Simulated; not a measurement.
Start from Cu in the fcc (Cu type) structure (space group Fm-3m, No. 225; a = 3.5638 Å).

The other end (x = 1) is Ni in the fcc (Cu type) structure (space group Fm-3m, No. 225; ferromagnetic): 10.38 Å³/atom, gap zero.

All numbers come from PBEsol/PAW, spin-orbit coupling left out.

For the base:

- Volume per atom: 11.32 Å³

One thing is altered: a fraction x = 0.5 of the Cu sites is given to Ni, ordered in a cell of 4 atoms (starting symmetry I4_1/amd) and fully relaxed.

Tabulated Pauling electronegativity and covalent radius: Cu 1.90, 1.32 Å; Ni 1.91, 1.24 Å.

Starting cell:

```yaml
crystal:
  lattice:
    - [0.00000, -3.51401, 0.00000]
    - [0.00000, 0.00000, -3.51401]
    - [3.51401, 1.75700, 1.75700]
  atoms:
    - { symbol: Cu, position: [0.00000, 0.00000, 0.00000] }
    - { symbol: Ni, position: [0.50000, 0.50000, 0.00000] }
    - { symbol: Ni, position: [0.75000, 0.25000, 0.50000] }
    - { symbol: Cu, position: [0.25000, 0.75000, 0.50000] }
```

Q: What happens to the mixing energy?

A: The mixing energy amounts to +0.04 eV/atom (to 0.01 eV only: unlike meshes or grids).

Q: How does this affect the volume per atom?

A: The volume per atom falls by 0.54 Å³ to 10.78 Å³.

Other magnetic orders, which the real material may have, were not ruled out. Each cell is one ordered arrangement of few atoms, which overstates ordering effects compared with a random alloy. Whether these cells are dynamically stable was not tested. Starting moments died away, wholly or in part, for x(Ni) = 0.5, 4 atoms, I4_1/amd; another magnetic solution may exist. Spin-polarised in the final run: CuNi and Ni; the other runs are not.
